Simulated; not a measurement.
## Au: energy against strain

Au (fcc, Fm-3m, 17.970 Å³/atom at rest, cube axes along x, y and z) under a strain ε along a cube axis (axis z), the other axes held. PBE in a plane-wave DFT program (PAW, default set), 420 eV, 27×27×27 Γ-centred mesh, Fermi-Dirac smearing 0.10 eV; ions are relaxed within the symmetry of each cell.

Here s stands for strain and y for E less E0.

```csv
strain (%),E less E0 (meV/atom)
-3.00,?
-1.50,1.87
-1.00,0.81
-0.50,0.19
0.00,0.00
0.50,0.22
1.00,0.84
1.50,1.84
```

The 7 complete rows are fitted with a parabola, y against s. Least squares gives y = 0.000 + 0.0000·s + 0.8248·s². Residuals (row less fit): 0.014, -0.015, -0.016, 0.000, 0.014, 0.015, -0.016; standard error 0.018 (degrees of freedom: 4). Twice the quadratic coefficient over the volume, 2 × 0.8248 meV × 10⁴ × 0.1602 / 17.970 Å³, is the elastic constant C11 = 147 ± 1.4 GPa.

**Question.** Predict the withheld y at s = -3.00 from the fit, and compare with the calculation.

**Answer.** y = 0.000 + 0.0000 × (-3.0) + 0.8248 × (-3.0)² = 7.423 meV/atom. The calculation gives 7.89 meV/atom, 0.467 meV/atom above the prediction (5.9 % of the range of y in the table). The row lies outside the fitted rows, so this is an extrapolation. From the scatter of the fitted rows alone, a prediction at this place has a standard error of 0.070 meV/atom, so the miss is 6.7 times that.

One order more, fitted to all 13 runs of the series, follows each within 0.01, so the miss is the next term of a smooth law. In a metal these values are sensitive to mesh and smearing; energies are taken to zero smearing, stresses follow the free energy. Rows are the converged runs of the series near zero and its far end; series whose fitted rows scatter by over a few per cent of the range, as at a crossing or softening among them, aren't shown in this form. Most that stay on the fit to the last digits aren't either.
